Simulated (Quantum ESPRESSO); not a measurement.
Band structure of GeSe (Pnma, 8 atoms in the cell).

```yaml
crystal:
  lattice:
    - [11.12771, 0.00000, 0.00000]
    - [0.00000, 3.74402, 0.00000]
    - [0.00000, 0.00000, 4.61119]
  atoms:
    - { symbol: Ge, position: [0.12910, 0.25000, 0.11900] }
    - { symbol: Ge, position: [0.87090, 0.75000, 0.88100] }
    - { symbol: Ge, position: [0.37090, 0.75000, 0.61900] }
    - { symbol: Ge, position: [0.62910, 0.25000, 0.38100] }
    - { symbol: Se, position: [0.84928, 0.25000, 0.51547] }
    - { symbol: Se, position: [0.15072, 0.75000, 0.48453] }
    - { symbol: Se, position: [0.65072, 0.75000, 0.01547] }
    - { symbol: Se, position: [0.34928, 0.25000, 0.98453] }
```

Method: PBEsol, PSlibrary PAW (PBE) pseudopotentials (plane waves; Quantum ESPRESSO).

Settings: ecutwfc = 30 Ry; ecutrho = 180 Ry; occupations = fixed; input_dft = pbesol; potentials = {Ge: Ge.pbe-n-kjpaw_psl.1.0.0.UPF, Se: Se.pbe-n-kjpaw_psl.1.0.0.UPF}; K_POINTS = automatic 2 4 3 0 0 0; nbnd = 26; conv_thr = 1e-10 Ry.

The starting cell comes from a database of computed structures (which also holds hypothetical and non-ambient phases and stackings), without a prior relaxation at this level. Its lattice was rescaled by a random factor within 2.5 % of one.

Task: Predict the gap along the standard path and the places of the band edges.

Result: The gap along the path is 0.71 eV, direct at Γ to within 0.01 eV.

Levels in eV from the top of the valence band on the SCF mesh, bands 17 to 24:
| point | 17 | 18 | 19 | 20 | 21 | 22 | 23 | 24 |
|---|---|---|---|---|---|---|---|---|
| Γ | -1.49 | -1.08 | -0.95 | 0.00 | 0.71 | 2.13 | 2.30 | 2.54 |
| X | -1.77 | -1.77 | -1.43 | -1.43 | 0.91 | 0.91 | 1.17 | 1.17 |
| S | -2.00 | -2.00 | -1.52 | -1.52 | 2.76 | 2.76 | 2.94 | 2.94 |
| Y | -1.15 | -1.15 | -0.52 | -0.52 | 1.33 | 1.33 | 2.02 | 2.02 |
| Z | -1.69 | -1.69 | -0.46 | -0.46 | 1.95 | 1.95 | 2.18 | 2.18 |
| U | -1.78 | -1.78 | -1.78 | -1.78 | 1.29 | 1.29 | 1.29 | 1.29 |
| R | -1.50 | -1.50 | -1.50 | -1.50 | 2.45 | 2.45 | 2.45 | 2.45 |
| T | -0.89 | -0.89 | -0.56 | -0.56 | 1.37 | 1.37 | 1.82 | 1.82 |
